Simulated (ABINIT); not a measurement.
Worked example: self-consistent single point of Ge₃N₄ (Fd-3m, 14 atoms in the cell) in ABINIT.

Computed with RPBE, norm-conserving pseudopotentials (PseudoDojo nc-sr-05 PBE standard, files made for PBE) (plane waves; ABINIT).

```yaml
crystal:
  lattice:
    - [0.00000, 4.07354, 4.07354]
    - [4.07354, 0.00000, 4.07354]
    - [4.07354, 4.07354, 0.00000]
  atoms:
    - { symbol: Ge, position: [0.62500, 0.62500, 0.62500] }
    - { symbol: Ge, position: [0.12500, 0.62500, 0.62500] }
    - { symbol: Ge, position: [0.62500, 0.62500, 0.12500] }
    - { symbol: Ge, position: [0.62500, 0.12500, 0.62500] }
    - { symbol: Ge, position: [0.00000, 0.00000, 0.00000] }
    - { symbol: Ge, position: [0.25000, 0.25000, 0.25000] }
    - { symbol: N, position: [0.38316, 0.85052, 0.38316] }
    - { symbol: N, position: [0.86684, 0.86684, 0.86684] }
    - { symbol: N, position: [0.85052, 0.38316, 0.38316] }
    - { symbol: N, position: [0.86684, 0.86684, 0.39948] }
    - { symbol: N, position: [0.38316, 0.38316, 0.85052] }
    - { symbol: N, position: [0.39948, 0.86684, 0.86684] }
    - { symbol: N, position: [0.38316, 0.38316, 0.38316] }
    - { symbol: N, position: [0.86684, 0.39948, 0.86684] }
```

Reference input (self-consistent single point, DFT, PBE, plane waves, norm-conserving pseudopotentials (PseudoDojo nc-sr-05 PBE standard)): pseudos = [Ge.upf, N.upf]; ecut = 42 Ha; occopt = 1; ngkpt = 6 6 6; nshiftk = 1; shiftk = 0 0 0; potentials = PseudoDojo nc-sr-05 PBE standard; nband = 64; kptopt = 1; nstep = 60; tolvrs = 1e-12; diemac = 12. This run's input differs from it in these lines:

```diff
@@ -28,2 +28,3 @@
 ecut 42
+ixc 15
 occopt 1
```

Log, with long lists cut:

```
--- !BeginCycle
solver: {iscf: 7, nstep: 60, nline: 4, wfoptalg: 0, }
tolerances: {tolvrs: 1.00E-12, }
...

     iter   Etot(hartree)      deltaE(h)  residm     vres2
 ETOT  1  -607.85675144196    -6.079E+02 6.594E-01 6.174E+03
 ETOT  2  -617.81199133243    -9.955E+00 7.676E-02 7.567E+03
 ETOT  3  -619.23527213267    -1.423E+00 5.286E-02 2.690E+02
 ETOT  4  -619.25054349515    -1.527E-02 7.779E-03 2.081E+02
 ETOT  5  -619.27729434944    -2.675E-02 7.522E-03 3.591E+00
   [... 7 lines left out ...]
 ETOT 13  -619.27782539005    -4.343E-11 6.694E-04 5.057E-10
 ETOT 14  -619.27782539006    -1.023E-11 7.963E-04 9.745E-11
 ETOT 15  -619.27782539007    -1.489E-11 4.433E-04 1.380E-11
 ETOT 16  -619.27782539007     1.137E-13 5.062E-04 8.889E-14
 At SCF step   16       vres2   =  8.89E-14 < tolvrs=  1.00E-12 =>converged.

 Cartesian components of stress tensor (hartree/bohr^3)
  sigma(1 1)= -6.67423162E-04  sigma(3 2)=  0.00000000E+00
  sigma(2 2)= -6.67423162E-04  sigma(3 1)=  0.00000000E+00
  sigma(3 3)= -6.67423162E-04  sigma(2 1)=  0.00000000E+00

 ----iterations are completed or convergence reached----

 reduced coordinates (array xred) for   14 atoms
       0.625000000000      0.625000000000      0.625000000000
       0.125000000000      0.625000000000      0.625000000000
       0.625000000000      0.625000000000      0.125000000000
       0.625000000000      0.125000000000      0.625000000000
       0.000000000000      0.000000000000      0.000000000000
       0.250000000000      0.250000000000      0.250000000000
   [... lines left out ...]
 Fermi (or HOMO) energy (hartree) =   0.25186   Average Vxc (hartree)=  -0.46110
 Fermi (or HOMO) energy (eV) =   6.85351   Average Vxc (eV)= -12.54707
   [... lines left out ...]
total_energy        : -6.19277825390073E+02
total_energy_eV     : -1.68514066226753E+04
band_energy         : -3.77366099866287E+01
...

-Cartesian components of stress tensor (GPa)         [Pressure=  1.9636E+01 GPa]
- sigma(1 1)= -1.96362641E+01  sigma(3 2)=  0.00000000E+00
- sigma(2 2)= -1.96362641E+01  sigma(3 1)=  0.00000000E+00
- sigma(3 3)= -1.96362641E+01  sigma(2 1)=  0.00000000E+00

 Calculation completed.
```

The run converged in 16 iterations. Against the reference run the pressure goes from 15.30 to 19.64 GPa, the largest force goes from 0.238 to 0.292 eV/Å and the gap on the mesh goes from 2.389 to 2.527 eV.

The starting cell comes from a database of computed structures (which also holds hypothetical and non-ambient phases and stackings), without a prior relaxation at this level. Its lattice was rescaled by a random factor within 2.5 % of one. The potentials were made for another functional than the one used. With a pressure of about 20 GPa the cell is away from its equilibrium volume at this level.

Cost on one core of a shared machine: roughly 10 min.
